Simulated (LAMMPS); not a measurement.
Size series of Si (diamond structure), shape sphere, heated in steps at 2.5e+12 K/s, fast enough to overshoot.

Computed with classical MD, pair style meam/spline, file Si_2.meam.spline, run in LAMMPS.

```tsv
atoms	melting temperature
87	-
175	about 1390 K (steps of 51 K)
705	about 1700 K (steps of 51 K)
```

Caution (row 87): the potential energy dips on heating as the particle rearranges, so no melting point is read from it.
